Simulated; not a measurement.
Given:

```
CELL_PARAMETERS angstrom
      5.07998     0.00000     0.00000
     -2.53999     4.39939     0.00000
      0.00000     0.00000     5.55892
ATOMIC_POSITIONS crystal
  Si 0.00000 0.50000 0.33333
  Si 0.50000 0.00000 0.00000
  Si 0.50000 0.50000 0.66667
  O  0.58451 0.79226 0.83333
  O  0.79226 0.58451 0.50000
  O  0.20774 0.79226 0.16667
  O  0.41549 0.20774 0.83333
  O  0.20774 0.41549 0.50000
  O  0.79226 0.20774 0.16667
```

Level of theory: PBEsol, rigid bands (plane waves, PAW, scalar-relativistic). Cell: cell and atoms relaxed with PBEsol.

Question: Predict the electron conductivity mass (n e² τ/σ) at 300 K, by direction if it differs.

Answer: 0.54 (x), 0.54 (y), 0.52 (z) mₑ.

Question: What conductivity effective mass do dilute holes have at 300 K?

Answer: 4.8 (x), 4.8 (y), 2.4 (z) mₑ.

Question: And the band gap?

Answer: 5.54 eV at this level; semilocal functionals usually fall short of the measured gap.

Rigid bands, one relaxation time for all states, no polarons. Spin-orbit coupling is left out; it is weak in silicon and oxygen.

SiO2 (P6_422) is not the form stable at room temperature and pressure; it is a metastable, high-pressure, high- or low-temperature or hypothetical form.
